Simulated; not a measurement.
**Mg: response to strain**

The parent structure is Mg in the hcp (Mg type) structure (space group P6_3/mmc, No. 194; relaxed with 0.1 eV smearing).

```yaml
crystal:
  lattice:
    - [3.17512, 0.00000, 0.00000]
    - [-1.58756, 2.74974, 0.00000]
    - [0.00000, 0.00000, 5.16281]
  atoms:
    - { symbol: Mg, position: [0.66667, 0.33333, 0.25000] }
    - { symbol: Mg, position: [0.33333, 0.66667, 0.75000] }
```

Cartesian axes are those of the cell as printed.

Strains are applied to the cell and any free atomic positions relax.

Computed with PBEsol, without spin-orbit coupling.

Notes on the quantities. pressure: mean of the normal stresses, compression positive.

```tsv
change	pressure	volume per atom
base	0.0 GPa	22.54 Å³
uniaxial strain ε_zz = −3.00 %	1.2 GPa	21.86 Å³
uniaxial strain ε_zz = −2.50 %	1.0 GPa	21.97 Å³
uniaxial strain ε_zz = −2.00 %	…	22.09 Å³
uniaxial strain ε_zz = −1.50 %	0.6 GPa	22.20 Å³
uniaxial strain ε_zz = −0.50 %	0.2 GPa	22.42 Å³
uniaxial strain ε_zz = +0.50 %	-0.2 GPa	22.65 Å³
uniaxial strain ε_zz = +1.50 %	-0.5 GPa	22.88 Å³
uniaxial strain ε_zz = +2.50 %	-0.8 GPa	23.10 Å³
uniaxial strain ε_zz = +3.00 %	-1.0 GPa	23.21 Å³
```

Q: Some entries are withheld; estimate them.

A: 
- uniaxial strain ε_zz = −2.00 %, pressure: 0.8 GPa

No phonon test of stability was made.
